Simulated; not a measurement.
PbSe: response to strain

Base system: PbSe in the rock salt structure (space group Fm-3m, No. 225; a = 6.218 Å). Axes: x, y, z lie along the cube axes.

Strains are applied to the cell and any free atomic positions relax; under biaxial strain the out-of-plane vector relaxes too.

All numbers come from DFT with PBE, PAW potentials and a 420 eV plane-wave cutoff, no SOC.

Notes on the quantities. energy relative to the base: free energy F.

```tsv
biaxial strain, plane normal [111], relaxed out of plane (%)	energy relative to the base (meV/atom)
-2.08	5.8
-1.67	3.7
-1.25	2.1
-0.83	0.9
-0.42	?
0	0.0
```

**Question.** Fit ΔE = Aε² + Bε³ (ε in %) to the rows shown and predict the withheld row.

**Answer.** Least squares on the printed values gives A = 1.31 and B = -0.013 meV/atom (largest residual 0.0 meV/atom); this predicts 0.2 meV/atom, and the run gives 0.2 meV/atom, in agreement.

Whether these cells are dynamically stable was not tested.
